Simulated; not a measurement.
Hops of interstitial O in beta Ga2O3, charge state -2

System: interstitial O in beta Ga2O3 (charge state -2). These are PBE, PAW (plane waves to 420 eV) values and carry that method's errors.

Cell of 120 host sites held at the relaxed PBE lattice; the Γ point alone; Fermi-Dirac width 0.01 eV, spin-restricted; finite-size errors left in. No zero-point or tunnelling terms. The charge state is imposed; whether it is stable for some Fermi level was not computed. Sites that were not tried may lie lower.

Barriers: single points on a 2×2×2 k-point mesh shifted by half a step at the bands' geometries.

| Route | Start site over the lowest site run (eV) | Hop (Å) | Forward barrier (eV) | Backward barrier (eV) | Neighbours at the start | Neighbours at the saddle | Saddle order | Forward, on the band's own sampling (eV) |
|---|---|---|---|---|---|---|---|---|
| to an equivalent site, O moving the farthest | 0.04 | 0.59 | 0.13 | 0.13 | Ga at 1.96, Ga at 1.97, Ga at 2.00; O at 2.39, O at 2.48 Å | 2 Ga at 1.93, Ga at 2.42, Ga at 2.45; O at 2.42, O at 2.44 Å | not checked | 0.13 |
| to a different site, 0.01 eV over the lowest one run; several atoms move together, O the farthest | 0.04 | 1.07 | 0.13 | 0.17 | Ga at 1.96, Ga at 1.97, Ga at 2.00; O at 2.39, O at 2.48 Å | 2 Ga at 1.93, Ga at 2.42, Ga at 2.44; O at 2.42, O at 2.45 Å | not checked | 0.13 |

Paths come from climbing-image nudged elastic band runs. The two routes' saddles have nearly the same energy and neighbours, so they are probably one and the same saddle, not two competing mechanisms.   A further band (several atoms move together, O the farthest, 0.91 Å) gave 0.009 eV forward on its own sampling, 0.050 eV above the lowest site run, but it is nearly flat, so it is not taken as a result. A further band (several atoms move together, O the farthest, 1.24 Å) gave 0.13 eV forward on its own sampling, 0.17 eV above the lowest site run, but a shoulder points to a second hump between its images, so it is not taken as a result.
